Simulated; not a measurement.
## WN, element substitutions

The reference is WN (space group P-6m2, No. 187).

```
WN
1.0
    2.84292     0.00000     0.00000
   -1.42146     2.46204     0.00000
    0.00000     0.00000     2.87509
N W
1 1
Direct
  0.00000   0.00000   0.00000
  0.33333   0.66667   0.50000
```

Each row replaces one element on all its sites; cell and atoms are relaxed.

Levels (PAW, earlier PAW set): PBEsol (420 eV, no SOC); PBEsol+SOC (420 eV, spin-orbit coupling included).

Pressures by level, all at the geometries relaxed with PBEsol:

```
case     PBEsol  PBEsol+SOC
------  -------  ----------
base    0.0 GPa     0.2 GPa
W → Cr  0.0 GPa     0.0 GPa
N → Sb  0.0 GPa     0.1 GPa
W → Ta  0.0 GPa    -0.3 GPa
```

Single points use the geometry relaxed with PBEsol. Differences between runs with and without spin-orbit coupling are approximate. Whether these cells are dynamically stable was not tested. As relaxed here, WSb is a hypothetical phase, not in the database extracts checked. For CrN in this form, whether it has been made was not checked. Starting moments died away, wholly or in part, for W → Cr; another magnetic solution may exist. The runs without spin-orbit coupling are not spin-polarised. An odd electron count without spin: CrN, WN and WSb. This is not the structure that TaN has at room temperature and ambient pressure.
